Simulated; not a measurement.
## Worked sum: formation energy of NaP4 (Imm2) from the elements

Subject: the formation energy of NaP4 (Imm2) from the elements. Reaction: 4 P (black phosphorus) + Na (bcc) → NaP4 (Imm2). The sign is products less reactants. The value is per atom of the solid.

NaP4 (Imm2), 5 atoms in the cell; this is a structure built by hand that this text hasn't matched to a measured one. Conventional cell: a = 3.2376 Å, b = 12.9925 Å, c = 4.5706 Å, α = β = γ = 90.00°.

Method: PAW, neutral cells at 0 K with nuclei at rest, on structures from PBE+D3(BJ). The program runs with its default PAW set. Other levels take these structures, unless marked own geometry. The lattices are those relaxed with PBE+D3(BJ), so at other levels the solids can be strained, which adds to the spread. A dispersion term (D3(BJ), or D4 for r2SCAN) was computed beside these levels and is taken off wherever the name lacks it.

Total energies of the cells in eV, at zero smearing width. They compare only within one column; the weights balance every element.

```
cell                  atoms  weight          PBE  r2SCAN+D4 (own geometry)
--------------------  -----  ------  -----------  ------------------------
NaP4 (Imm2)               5      +1  -4509.76597               -4526.60827
P (black phosphorus)      4      −1  -3022.56607               -3037.21033
Na (bcc)                  1      −1  -1486.41008               -1488.61925
```

PBE: (-4509.76597) − (-3022.56607) − (-1486.41008) = -0.790 eV; dividing by 5 atoms gives -0.16 eV/atom.

r2SCAN+D4 (own geometry): (-4526.60827) − (-3037.21033) − (-1488.61925) = -0.779 eV; dividing by 5 atoms gives -0.16 eV/atom.

What follows from the PBE value: A formula unit of NaP4 has 5 atoms, so it forms with -0.1580 × 5 = -0.790 eV, or -76.2 kJ/mol at 96.485 kJ/mol per eV.
